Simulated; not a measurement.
The band gap in a series of structures.

Cell A: PbO (P4/nmm), 4 atoms in the cell, k-point mesh 8×8×6 on the run's own vectors.
```cif
data_O2Pb2
_chemical_formula_sum 'Pb2 O2'
_space_group_name_H-M_alt 'P 1'
_space_group_IT_number 1
_cell_length_a 4.03357
_cell_length_b 4.03357
_cell_length_c 5.00473
_cell_angle_alpha 90.000
_cell_angle_beta 90.000
_cell_angle_gamma 90.000
loop_
_space_group_symop_operation_xyz
  'x, y, z'
loop_
_atom_site_label
_atom_site_type_symbol
_atom_site_fract_x
_atom_site_fract_y
_atom_site_fract_z
_atom_site_occupancy
Pb1 Pb 0.50000 0.00000 0.23732 1
Pb2 Pb 0.00000 0.50000 0.76268 1
O1 O 0.50000 0.50000 0.00000 1
O2 O 0.00000 0.00000 0.00000 1
```

Cell B: PbO2 (rutile, P4₂/mnm), 6 atoms in the cell, k-point mesh 10×8×8 on the run's own vectors.
```
PbO2
1.0
    0.00000     0.00000     3.44119
    5.02935     0.00000     0.00000
    0.00000     5.02935     0.00000
Pb O
2 4
Cartesian
  0.00000   0.00000   0.00000
  2.51467   2.51467   1.72059
  1.54644   1.54644   0.00000
  3.48291   3.48291   0.00000
  0.96824   4.06111   1.72059
  4.06111   0.96824   1.72059
```

All numbers come from an electronic-structure code, plane waves with PAW, the program's default PAW set, cutoff 500 eV. The structures are at rest with PBE+D3(BJ); other levels are single points on them. Neutral cells; Fermi-Dirac smearing of at most 0.05 eV in the solids, energies taken to zero width. The lattices are those relaxed with PBE+D3(BJ), so at other levels the solids can be strained. No structure search was made; lower ones may exist. Spin-orbit coupling is left out. A dispersion term ran beside these levels; it doesn't touch the electrons. Gaps are highest filled to lowest empty Kohn-Sham level on the run's k-point mesh, states of defects and surfaces included; edges off the mesh make the true gap smaller, and under 0.08 eV counts as none; a gap is called direct where the least direct separation is within 0.02 eV of it.

Q: Give the band gap (eV) at the level r2SCAN, cell by cell.

A: 
```csv
system,r2SCAN
A,1.60 (indirect)
B,none
```

With r2SCAN the value of A exceeds that of B by 1.6 eV.
